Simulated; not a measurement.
Results of PBE (PAW) for CdCO3 (R-3c, No. 167).

Run with plane-wave cutoff 500 eV, scalar-relativistic PAW data made under PBE.

Computed at the level's own relaxed cell.

Give the computed equilibrium volume per atom, lattice constant a and c axis length.


equilibrium volume per atom: 12.00 Å³/atom
lattice constant a: 4.998 Å
c axis length: 16.635 Å

Note: the volume lies 5 % above that of the published cell.

Static lattice: no zero-point or thermal effects.

Computing time: roughly 4 core-minutes.

The program is a code for electronic structure.
